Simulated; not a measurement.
Given:

```
CELL_PARAMETERS angstrom
      8.14477     0.00000     0.00000
      4.07239     7.05358     0.00000
      4.07239    -2.35119     3.13490
ATOMIC_POSITIONS crystal
  Cs 0.00000 0.00000 0.00000
  Pb 0.00000 0.50000 0.50000
  Cl 0.50000 0.00000 0.00000
  Cl 0.00000 0.50000 0.00000
  Cl 0.50000 0.50000 0.00000
```

No spin polarisation.

Computed with PBEsol (PAW; 420 eV plane waves; without spin-orbit coupling). Γ-centred 6×6×6 mesh, Fermi–Dirac width 0.05 eV.

### Question
Estimate the gap character.

### Answer
Direct at T.

### Question
Predict the hole mass.

### Answer
0.20 mₑ out of plane, 0.18 mₑ in plane (at T).

With Pb present, leaving out spin-orbit coupling can change the band edges. The cells carry an imposed strain or load. Masses are band curvatures over ±0.01 Å⁻¹ around the edge. Stability against distortions was not tested. The cell was made from CsPbCl3 in the cubic perovskite structure (space group Pm-3m, No. 221) by this change: biaxial strain +2.50 %, plane normal [111], relaxed out of plane. Many cubic perovskites are stable only at high temperature; tilts and polar distortions were not tested. This is not the structure that CsPbCl3 has at room temperature and ambient pressure.
